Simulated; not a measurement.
Cell and atoms of amorphous carbon (C96): The frame is taken from the quench, at a set temperature of 300 K (mean kinetic temperature of the stretch 486 K), run with the CHGNet potential and a short-range wall. The volume is set by the preparation, not predicted. It is a model cell: composition and starting density were chosen by hand, and all elements were melted together. Levels lie close to the Fermi energy in this frame, and no moments were tried. The stretch lasted under a few ps.

```
CELL_PARAMETERS angstrom
     10.03983     0.00000     0.00000
      0.00000    10.03983     0.00000
      0.00000     0.00000    10.03983
ATOMIC_POSITIONS crystal
  C  0.97926 0.88102 0.54741
  C  0.20744 0.67290 0.42579
  C  0.09042 0.12475 0.19030
  C  0.24792 0.46330 0.30486
  C  0.99895 0.43473 0.32930
  C  0.14045 0.38170 0.80048
  C  0.52344 0.94041 0.58448
  C  0.76666 0.63797 0.04191
  C  0.92514 0.66669 0.62307
  C  0.66359 0.66657 0.48837
  C  0.27965 0.34010 0.01004
  C  0.73601 0.96621 0.70320
  C  0.75895 0.84494 0.90979
  C  0.83834 0.05999 0.72906
  C  0.20991 0.33930 0.33797
  C  0.56366 0.21149 0.36679
  C  0.43829 0.22628 0.32944
  C  0.98624 0.23917 0.61293
  C  0.04605 0.25299 0.98279
  C  0.81561 0.61072 0.68062
  C  0.38581 0.54878 0.54279
  C  0.82865 0.06841 0.98759
  C  0.64064 0.57128 0.81647
  C  0.54713 0.23677 0.63142
  C  0.37018 0.49978 0.78454
  C  0.24114 0.11880 0.21871
  C  0.91541 0.10772 0.62631
  C  0.50725 0.20362 0.75260
  C  0.43455 0.94886 0.20769
  C  0.88457 0.77716 0.55039
  C  0.77274 0.33250 0.33950
  C  0.08070 0.33690 0.37754
  C  0.75515 0.78518 0.48503
  C  0.69592 0.23132 0.30105
  C  0.85935 0.13849 0.10964
  C  0.58933 0.54095 0.68647
  C  0.17211 0.58163 0.32446
  C  0.30884 0.22875 0.29881
  C  0.02342 0.23775 0.46522
  C  0.75386 0.94171 0.00308
  C  0.84440 0.61972 0.15524
  C  0.76965 0.62213 0.81002
  C  0.63747 0.56756 0.04434
  C  0.63223 0.94813 0.33954
  C  0.98118 0.21726 0.85234
  C  0.45295 0.92751 0.70697
  C  0.17361 0.58211 0.64832
  C  0.50043 0.93068 0.33830
  C  0.51336 0.91175 0.08981
  C  0.68371 0.01145 0.21943
  C  0.57372 0.53515 0.15984
  C  0.64901 0.55030 0.27169
  C  0.88343 0.11256 0.85729
  C  0.00202 0.79446 0.22685
  C  0.72195 0.91556 0.44627
  C  0.25924 0.60447 0.54400
  C  0.53193 0.91148 0.82509
  C  0.29419 0.97605 0.22244
  C  0.22746 0.87877 0.62162
  C  0.30684 0.88131 0.49057
  C  0.43423 0.49365 0.91712
  C  0.06128 0.68314 0.65082
  C  0.67262 0.89886 0.80453
  C  0.14850 0.34466 0.95032
  C  0.03603 0.04795 0.28950
  C  0.45555 0.52815 0.67118
  C  0.57146 0.23579 0.50916
  C  0.47635 0.88623 0.95824
  C  0.96237 0.01976 0.52381
  C  0.34837 0.24792 0.94029
  C  0.58588 0.59104 0.39915
  C  0.38766 0.49832 0.29920
  C  0.09611 0.82390 0.61932
  C  0.69203 0.58964 0.60291
  C  0.32034 0.91425 0.70398
  C  0.86126 0.43014 0.31970
  C  0.79133 0.70798 0.92169
  C  0.56077 0.55777 0.92841
  C  0.03783 0.28266 0.73262
  C  0.64786 0.95493 0.09361
  C  0.97055 0.66567 0.21287
  C  0.00516 0.19217 0.10529
  C  0.42880 0.21146 0.84985
  C  0.78406 0.53641 0.25426
  C  0.43629 0.92924 0.47003
  C  0.44327 0.48526 0.16755
  C  0.66495 0.95904 0.57727
  C  0.45849 0.54551 0.42156
  C  0.00907 0.10346 0.41049
  C  0.24033 0.80004 0.39494
  C  0.22089 0.49592 0.75954
  C  0.37212 0.45863 0.03872
  C  0.76292 0.12659 0.21190
  C  0.04587 0.55929 0.27865
  C  0.20427 0.88199 0.28441
  C  0.05835 0.90528 0.27266
```

These are PBE, scalar-relativistic without spin-orbit coupling (plane waves to 420 eV, PAW) values and carry that method's errors. Sampling: one k-point at (1/4, 1/4, 1/4); Fermi-Dirac width 0.05 eV; no spin polarisation. One k-point is coarse where levels lie close to the Fermi energy, as here: forces can move by some tenths of an eV/Å on a denser mesh.

### Question
What static pressure (without the ions' kinetic part) does the frame have on this sampling and cutoff?

### Answer
3.58 GPa

### Question
Which atoms bear the largest forces, and how large is the r.m.s. force component?

### Answer
C79 (5.00 eV/Å along [0.09, 0.53, 0.84]), C40 (4.98 eV/Å along [-0.11, 0.95, 0.30]), C13 (4.98 eV/Å along [0.02, -0.90, -0.43]), C52 (4.23 eV/Å along [-0.42, 0.14, 0.90]), C66 (4.06 eV/Å along [-0.98, -0.03, -0.20]), C44 (4.05 eV/Å along [0.73, 0.35, -0.58]), C18 (3.98 eV/Å along [0.05, -0.54, -0.84]), C10 (3.83 eV/Å along [0.91, 0.02, 0.42]). The r.m.s. component is 1.49 eV/Å.
